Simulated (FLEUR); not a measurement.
Several settings converged on MoSe2 (R3m, 3 atoms in the cell)

```
MoSe2
1.0
    1.65177     0.95365     6.82549
   -1.65177     0.95365     6.82549
    0.00000    -1.90730     6.82549
Mo Se
1 2
Direct
  0.66920   0.66920   0.66920
  0.41385   0.41385   0.41385
  0.25306   0.25306   0.25306
```

Base method: PBEsol, all-electron FLAPW (FLEUR), scalar-relativistic valence.

Base settings: Kmax = 4 1/bohr; GmaxXC = 20 1/bohr; xcFunctional = PBEs; jspins = 1; l_soc = F; mode = hist; fermiSmearingEnergy = 0.00073499 Htr; mesh (inpgen div1-3) = 3 3 3; inpgen gamma flag = false; Gmax = 20 1/bohr.

Core times come from one kind of shared machine, to one figure; runs under 30 s give none.

**The basis cutoff**

Moved along: Gmax, GmaxXC.

The second cell is the first with its lattice scaled by 0.98.

The mesh stays at the base's, so the ladder's end is converged at best in this setting alone.

Only quantities that move along the ladder and can be compared are tabulated; the gap is left out on so coarse a mesh.

| Kmax | free energy less the last step's (meV/atom) | energy of the compressed cell less the first (meV/atom) | largest difference of a force vector from the last step's (eV/Å) | core time / last (rough) |
|---|---|---|---|---|
| 2.37 1/bohr | 5182.99 | -99.00 | 0.554 | 0.3 |
| 2.68 1/bohr | 2575.98 | -45.55 | 0.062 | 0.4 |
| 2.97 1/bohr | 1234.67 | 0.82 | 0.034 | 0.5 |
| 3.35 1/bohr | 410.14 | 15.07 | 0.025 | 0.4 |
| 3.79 1/bohr | 66.21 | 21.19 | 0.010 | 0.9 |
| 4 1/bohr | 0.00 | 21.38 | 0.000 | 1 |

Coarsest Kmax that holds the forces within 0.02 eV/Å: not settled: the last two steps still differ by 0.010 eV/Å, over half the tolerance, so the ladder does not show it.

Coarsest Kmax that holds the energy of the compressed cell less the first within 2 meV/atom of the last step, with all finer ones: 3.79 1/bohr; the step before is off by 6.3 meV/atom.

Coarsest Kmax that holds the free energy within 5 meV/atom: not settled: the last two steps still differ by 66 meV/atom, over half the tolerance, so the ladder does not show it.

**The density cutoff**

Moved along: GmaxXC.

The mesh stays at the base's, so the ladder's end is converged at best in this setting alone.

Only quantities that move along the ladder and can be compared are tabulated; the gap is left out on so coarse a mesh.

```tsv
Gmax	free energy less the last step's (meV/atom)	core time / last (rough)
8 1/bohr	-2.37	0.4
8.9 1/bohr	-0.12	0.2
9.8 1/bohr	0.45	0.3
12.6 1/bohr	0.04	0.5
16 1/bohr	0.00	0.5
20 1/bohr	0.00	1
```

Coarsest Gmax that holds the free energy within 2 meV/atom of the last step, with all finer ones: 8.9 1/bohr, at about 0.2 of the last step's time; the step before is off by 2.4 meV/atom.

On the base run: the starting cell comes from a database of computed structures (which also holds hypothetical and non-ambient phases and stackings), without a prior relaxation at this level. Its lattice was rescaled by up to half a per cent. One atom was moved a little off its site on purpose. Values depend on the basis (sphere radii, cutoffs, local orbitals), which need not be converged. In the base run, forces exceed 1 eV/Å.
